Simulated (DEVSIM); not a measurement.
Device: TiN/Al2O3/SiO2/p-Si capacitor, at 300 K.

```csv
layer (left to right),material,thickness (nm),Na (cm⁻³)
1,Al2O3,2.70,-
2,SiO2,1.40,-
3,Si,5700,1e16
```

Metal gate on the left, work function 4.7 eV. Fixed charge at the semiconductor interface 1.5e10 cm⁻² (in units of +e); interface traps 1.1e12 cm⁻² eV⁻¹, uniform in energy, neutral level at 0.7 of the gap above the valence band.

The device is made up for the run: typed textbook-type constants, with dimensions and the other settings drawn at random. Values at 300 K.

```
parameter      Al2O3  SiO2       Si
-------------  -----  ----  -------
gap (eV)         6.8     9    1.124
affinity (eV)   1.35   0.9     4.05
permittivity       9   3.9     11.7
Nc (cm⁻³)          -     -  2.86e19
Nv (cm⁻³)          -     -   3.1e19
```

DEVSIM, 1D Poisson equation in equilibrium, Boltzmann statistics, complete ionisation; no quantum confinement or tunnelling. Metal contacts follow the ideal Schottky-Mott rule: no Fermi-level pinning, no interface dipoles.

The interface trap density was swept, all else fixed.

| interface trap density (cm^-2 eV^-1) | flat-band voltage (V) | minimum of the low-frequency capacitance (μF/cm²) | threshold voltage (band bending 2φF) (V) |
|---|---|---|---|
| 0 | -0.27 | 0.0378 | 0.48 |
| 1e10 | -0.27 | 0.0393 | 0.48 |
| 1e11 | -0.27 | … | 0.48 |
| 3e11 | -0.29 | 0.0816 | 0.48 |
| 1e12 | -0.34 | 0.173 | 0.49 |
| 1.1e12 | -0.34 | 0.185 | 0.50 |
| 2e12 | -0.41 | 0.283 | 0.51 |

**Question.** Complete the blanks.

**Answer.** 
- 1e11, minimum of the low-frequency capacitance (μF/cm²): 0.0527
